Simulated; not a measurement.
Start from ZnS in the wurtzite structure (space group P6_3mc, No. 186; a = 3.8453 Å, c = 6.3052 Å). Axes: x lies along a and z along c of the hexagonal cell.

Structures relaxed with PBE (PAW, no SOC).

Base:

Simulated powder pattern, Cu Kα1, λ = 1.54056 Å (kinematic, ideal powder, no thermal factors, no anomalous dispersion; the 10 strongest lines at most, above 2 %, up to 2θ = 90°):

```json
[
 {"2θ (°)": "26.75", "I/Imax (%)": "91", "hkl": "(100)"},
 {"2θ (°)": "28.28", "I/Imax (%)": "58", "hkl": "(002)"},
 {"2θ (°)": "30.33", "I/Imax (%)": "100", "hkl": "(101)"},
 {"2θ (°)": "39.32", "I/Imax (%)": "35", "hkl": "(102)"},
 {"2θ (°)": "47.24", "I/Imax (%)": "71", "hkl": "(110)"},
 {"2θ (°)": "51.37", "I/Imax (%)": "72", "hkl": "(103)"},
 {"2θ (°)": "55.97", "I/Imax (%)": "48", "hkl": "(112)"},
 {"2θ (°)": "57.17", "I/Imax (%)": "16", "hkl": "(201)"},
 {"2θ (°)": "72.34", "I/Imax (%)": "24", "hkl": "(203)"},
 {"2θ (°)": "81.56", "I/Imax (%)": "17", "hkl": "(105)"}
]
```

It is then changed as follows: the cell is compressed by 2.40 % along x with no lateral relaxation; the atoms relax in the strained cell.

After the change:

Simulated powder pattern, Cu Kα1, λ = 1.54056 Å (kinematic, ideal powder, no thermal factors, no anomalous dispersion; the 10 strongest lines at most, above 2 %, up to 2θ = 90°):

| 2θ (°) | I/Imax (%) | hkl |
|---|---|---|
| 26.75 | 44 | (010) |
| 27.25 | 90 | (100) |
| 28.28 | 87 | (002) |
| 30.33 | 51 | (011) |
| 30.78 | 100 | (101) |
| 39.68 | 35 | (102) |
| 47.55 | 71 | (110) |
| 51.37 | 38 | (013) |
| 51.66 | 72 | (103) |
| 56.25 | 47 | (112) |

The indices refer to the base's conventional cell; one index is shown for lines that coincide. The space group is now Cmc2_1 (No. 36).

Whether these cells are dynamically stable was not tested.
